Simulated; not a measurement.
**Au, response to strain**

Take Au in the fcc (Cu type) structure (space group Fm-3m, No. 225; a = 4.125 Å; relaxed with 0.1 eV smearing) as the base. Axes: x, y, z lie along the cube axes.

Strains are applied to the cell and any free atomic positions relax; under biaxial strain the out-of-plane vector relaxes too.

Computed with r2SCAN, no spin-orbit coupling.

Candidates:
(a) biaxial strain +1.25 %, plane normal [111], relaxed out of plane
(b) biaxial strain +2.50 %, plane normal [111], relaxed out of plane
(c) biaxial strain +1.67 %, plane normal [111], relaxed out of plane
(d) biaxial strain +0.83 %, plane normal [111], relaxed out of plane
(e) biaxial strain +2.08 %, plane normal [111], relaxed out of plane

### Question
Order them by out-of-plane strain, highest first.

### Answer
(d) biaxial strain +0.83 %, plane normal [111], relaxed out of plane (-1.28 %), (a) biaxial strain +1.25 %, plane normal [111], relaxed out of plane (-1.89 %), (c) biaxial strain +1.67 %, plane normal [111], relaxed out of plane (-2.46 %), (e) biaxial strain +2.08 %, plane normal [111], relaxed out of plane (-2.99 %), (b) biaxial strain +2.50 %, plane normal [111], relaxed out of plane (-3.52 %)

Whether these cells are dynamically stable was not tested.
